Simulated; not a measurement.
Output of an unnamed-code run (abridged):

```
basis.fft_grid_basis auto: the FFT boxes are laid along the combinations [[1, 0, -1], [0, 1, -1], [0, 0, 1]] of the cell's own vectors, 2.735, 2.735 and 4.943 …
Pseudopotentials: kind: paw
Pseudopotential: Ni, paw, valence charge 18
Pseudopotential: O, paw, valence charge 6
Crystal: 3 atoms, lattice volume = 30.353 Å³
Basis set: ecut = 420 eV, 603 PW (Γ), FFT grids on a1−a3, a2−a3, a3, exchange–correlation on 40×40×72 points (8 copies of the dense FFT grid, shifted against one another)
Bands: 19, of which v1, the nominal top of the filled ones, is band 15 counted from 1 (14 counted from 0)
Symmetry: 12 space group operations
Space group: R-3m (ITA 166), of the structure as read, at distance tolerance 3.1e-5 Å
k-points: 288 of 2744
PAW frozen core: Ni, regenerated for the run's functional, and the local potential with it
PAW frozen core: O, regenerated for the run's functional, and the local potential with it
Initial density: superposition of atomic densities (chi_scale 0.1, normalization cell, long waves kept (reshape's long-wave potential 0.20 eV rms))
Initial wavefunctions: pseudopotential atomic-orbital guess
Eigensolver: davidson
Functional: x = pbesol(κ = 0.804, μ = 0.12345679012345678), c = pbesol(β = 0.046)
SCF iter   1: F=—  HF=-6927.546957 eV  |F-HF|=—  |Δ(HF+E_count)|=         —  Δρ=3.39e-1  dr2=2.93e1  ethr=3.10e-3  ⟨swp⟩=4.3  Hψ=21736  notcnv=0  defer=567
all-band conjugate gradients solve this SCF's bands
WARN: iter 1: σ=0 fill of 15 bands saw a band overlap (occupied 6.8972 eV > unoccupied 6.8346 eV) — on an unconverged iterate often a transient of an (band_overlap_at_count)
preconditioner: auto → none
SCF iter   2: F=—  HF=-6949.048519 eV  |F-HF|=—  |Δ(HF+E_count)|=    2.15e1  Δρ=8.03e-1  dr2=1.35e2  ethr=3.10e-3  ⟨swp⟩=4.2  Hψ=16597  notcnv=0  defer=412  recentre
SCF iter   3: F=—  HF=-6923.984329 eV  |F-HF|=—  |Δ(HF+E_count)|=    2.51e1  Δρ=1.16e-1  dr2=1.86e0  ethr=3.10e-3  ⟨swp⟩=4.5  Hψ=16894  notcnv=0  defer=573
SCF iter   4: F=—  HF=-6923.958212 eV  |F-HF|=—  |Δ(HF+E_count)|=   2.61e-2  Δρ=7.17e-2  dr2=1.54e0  ethr=3.10e-3  ⟨swp⟩=3.4  Hψ=11621  notcnv=0  defer=574
SCF iter   5: F=—  HF=-6923.964297 eV  |F-HF|=—  |Δ(HF+E_count)|=   6.09e-3  Δρ=7.68e-2  dr2=1.52e0  ethr=3.10e-3  ⟨swp⟩=2.0  Hψ=7488  notcnv=0  defer=286
SCF iter   6: F=—  HF=-6923.841711 eV  |F-HF|=—  |Δ(HF+E_count)|=   1.23e-1  Δρ=4.33e-2  dr2=4.36e-1  ethr=3.10e-3  ⟨swp⟩=2.0  Hψ=6048  notcnv=0  defer=283
SCF iter   7: F=—  HF=-6923.793099 eV  |F-HF|=—  |Δ(HF+E_count)|=   4.86e-2  Δρ=1.04e-2  dr2=2.12e-2  ethr=1.45e-3  ⟨swp⟩=2.1  Hψ=8126  notcnv=0  defer=503
SCF iter   8: F=—  HF=-6923.790583 eV  |F-HF|=—  |Δ(HF+E_count)|=   2.52e-3  Δρ=6.99e-4  dr2=4.90e-5  ethr=7.07e-5  ⟨swp⟩=2.3  Hψ=6756  notcnv=0  defer=576
SCF iter   9: F=—  HF=-6923.790584 eV  |F-HF|=—  |Δ(HF+E_count)|=   1.27e-6  Δρ=2.85e-4  dr2=2.95e-5  ethr=1.63e-7  ⟨swp⟩=2.8  Hψ=11191  notcnv=0  defer=453
SCF iter  10: F=—  HF=-6923.790580 eV  |F-HF|=—  |Δ(HF+E_count)|=   4.74e-6  Δρ=7.32e-5  dr2=1.22e-6  ethr=9.83e-8  ⟨swp⟩=1.4  Hψ=6179  notcnv=0  defer=479
SCF iter  11: F=—  HF=-6923.790580 eV  |F-HF|=—  |Δ(HF+E_count)|=   1.57e-7  Δρ=2.77e-5  dr2=1.45e-7  ethr=4.07e-9  ⟨swp⟩=2.4  Hψ=7610  notcnv=0  defer=489
SCF iter  12: F=-6923.790579 eV  HF=-6923.790579 eV  |F-HF|=2.99e-9  |Δ(HF+E_count)|=   2.43e-8  Δρ=4.18e-6  dr2=4.52e-9  ethr=3.33e-10  ⟨swp⟩=7.9  Hψ=26121  notcnv=0
SCF 1 converged in 12 iterations: F = -6923.790579 eV  dr2 = 4.52e-9
SCF converged after 12 iterations
Free energy (F): -6923.790579 eV
Harris-Foulkes:  -6923.790579 eV  (|F-HF|=2.99e-9)
Internal energy: -6923.790579 eV  (E = F + TS)
E sigma→0 (E₀):  -6923.790579 eV
Fermi energy:    7.645024 eV
--- Per-component energies (eV) ---
  E_band       = -500.366724
  E_kinetic    = 671.824425
  E_local      = -5569.164240  (includes V_loc(G=0)·N_el)
  E_nonlocal   = -13.720156
  E_hartree    = 2699.654171
  E_xc         = -253.460304
  E_vxc        = -326.643918  (∫ρ·V_xc dr)
  E_paw        = -1924.046814  (= ΣΔE_a)
  E_vpaw       = -661.972106  (= ΣTr[D̂ρ^β])
  E_aug_tail   = 0.002343  (compensation charges beyond the density's cutoff)
  E_ewald      = -2535.147868
  E_core_change = 0.267865  (= ΣΔE_core)
  E_smearing   = -0.000000  (= −TS)
  E_closure    = 0.000000  (closes the sum)
  Σ components = -6923.790579   (vs F -6923.790579, Δ=0.00e0)
--- Forces (eV/Å), atoms counted from 1 ---
  atom   1  Ni    -0.00000000     0.00000000     0.00000000
  atom   2  O      0.00000000    -0.00000000     0.76708042
  atom   3  O      0.00000000     0.00000000    -0.76708042
  max |Σ_I F_I| component: 6.57e-31 eV/Å
--- Stress (GPa, compression-positive) ---
       13.290390       0.000000       0.000000
        0.000000      13.290390      -0.000000
        0.000000      -0.000000       7.888945
  P = ⅓ Tr σ = 11.4899 GPa (114.899 kbar)
  The stress holds the Pulay correction. Without it, at fixed plane waves, as pw.x and ABINIT print it: P = 10.9472 GPa
--- Band table (eV; the first three rows and the last of 288) ---
  k-point 0: bands = ["-96.4732", "-57.0566", "-57.0566", "-56.7732", "-12.6061", "-9.7679", "1.3547", "1.5259", "1.5259", "5.2905", "5.2905", "6.4273", "6.4273", "6.5885", "7.2779", "10.0897", "10.0897", "15.5787", "18.9020"]
  k-point 1: bands = ["-96.4728", "-57.0601", "-57.0574", "-56.7727", "-12.5285", "-9.7768", "1.4353", "1.4981", "1.5731", "5.0483", "5.1208", "6.3236", "6.5544", "6.6898", "7.3197", "9.9019", "10.0415", "15.8215", "19.1703"]
  k-point 2: bands = ["-96.4718", "-57.0700", "-57.0598", "-56.7712", "-12.3036", "-9.8039", "1.4065", "1.7026", "1.7062", "4.3830", "4.7867", "6.1767", "6.7487", "6.8880", "7.3541", "9.4360", "9.9303", "16.4777", "19.8648"]
  k-point 287: bands = ["-96.4732", "-57.0566", "-57.0566", "-56.7732", "-12.5274", "-9.9226", "1.5331", "1.5331", "1.9800", "5.2917", "5.2917", "5.4347", "6.3980", "6.3980", "7.5578", "10.1077", "10.1077", "17.6028", "17.9689"]
```

The structure:

```
CELL_PARAMETERS angstrom
      1.36768     0.78963     4.68419
     -1.36768     0.78963     4.68419
      0.00000    -1.57926     4.68419
ATOMIC_POSITIONS crystal
  Ni 0.00000 0.00000 0.00000
  O  0.73204 0.73204 0.73204
  O  0.26796 0.26796 0.26796
```

Task: What input produced this log?

Result: Other spellings and defaults could give the same log, and not every line can be read from it. The input that was run (DFT, PBEsol, plane waves, PAW files made with PBE):

Unnamed-code input:
```yaml
# NiO2
crystal:
  lattice:
    - [1.36768300, 0.78963200, 4.68419000]
    - [-1.36768300, 0.78963200, 4.68419000]
    - [0.00000000, -1.57926400, 4.68419000]
  atoms:
    - { symbol: Ni, position: [0.00000000, 0.00000000, 0.00000000] }
    - { symbol: O, position: [0.73203700, 0.73203700, 0.73203700] }
    - { symbol: O, position: [0.26796300, 0.26796300, 0.26796300] }
basis:
  ecutwfc: 420.0 eV
kpoints:
  mp_grid:
    grid: [14, 14, 14]
hamiltonian:
  xc: pbesol
  pseudopotentials:
    paw: { folder: ./paw }
    kind: paw
scf:
  occupations:
    method: fixed
output:
  forces: true
  eigenvalues: true
  stress: true
```

The starting cell comes from a database of computed structures (which also holds hypothetical and non-ambient phases and stackings), without a prior relaxation at this level. Its lattice was rescaled by a random factor within 2.5 % of one. With a pressure of about 11 GPa the cell is away from its equilibrium volume at this level. The unnamed code's pressure includes its estimate of the finite-basis (Pulay) stress. Without the estimate this run gives 10.95 GPa.

The unnamed code is a first-principles code.
